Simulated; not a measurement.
## Effect of uniaxial strain ε_zz = +0.50 % on Li2S

Base system: Li₂S in the anti-fluorite structure (space group Fm-3m, No. 225; a = 5.7057 Å). Axes: x, y, z lie along the cube axes.

Modification: uniaxial strain ε_zz = +0.50 %, all other strain components held at zero; the atoms relax in the strained cell.

Calculations: DFT with PBE, PAW potentials and a 420 eV plane-wave cutoff, no spin-orbit coupling. Γ-centred 10×10×10 mesh, Fermi–Dirac width 0.05 eV.

- Volume per atom: 15.56 Å³ (base 15.48 Å³)
- Space group: I4/mmm (No. 139) (base Fm-3m (No. 225))
- Shortest interatomic distance: 2.475 Å (base 2.471 Å)
- Energy relative to the base (free energy F): +0.1 meV/atom
- Pressure (mean of the normal stresses, compression positive): -0.20 GPa (base 0.00 GPa)
- Band gap: 3.38 eV (base 3.39 eV)
- Gap character: indirect, Γ → X
- Smallest direct gap: 4.21 eV (base 4.25 eV)
- Electron mass: 0.63 mₑ along k, 0.34 mₑ across (at X) (base 0.64 mₑ along k, 0.34 mₑ across (at X))
- Valence-band top at Γ (three highest levels, from the VBM): 0.00, 0.00, -0.02 eV (base 0.00, 0.00, 0.00 eV)
- Valley order (the lowest conduction-band minima on the path, energy above the VBM, named in the base's zone): X along [100] 3.38 eV; X along [001] 3.41 eV; Γ 4.21 eV (base X along ⟨100⟩ 3.39 eV; Γ 4.25 eV)
- Stress (xx, yy, zz, yz, xz, xy; compression positive): (-0.09, -0.09, -0.42, 0.00, 0.00, 0.00) GPa

Final structure:

```xyz
3
Lattice="0.0000 2.8528 2.8671 2.8528 0.0000 2.8671 2.8528 2.8528 0.0000" Properties=species:S:1:pos:R:3 pbc="T T T"
Li     1.4264     1.4264     1.4335
Li     4.2792     4.2792     4.3006
S      0.0000     0.0000     0.0000
```

Effective masses come from finite differences of ±0.01 Å⁻¹. Along k means along the line from Γ to the band edge. Whether these cells are dynamically stable was not tested. k-point labels follow each cell's own Brillouin zone.
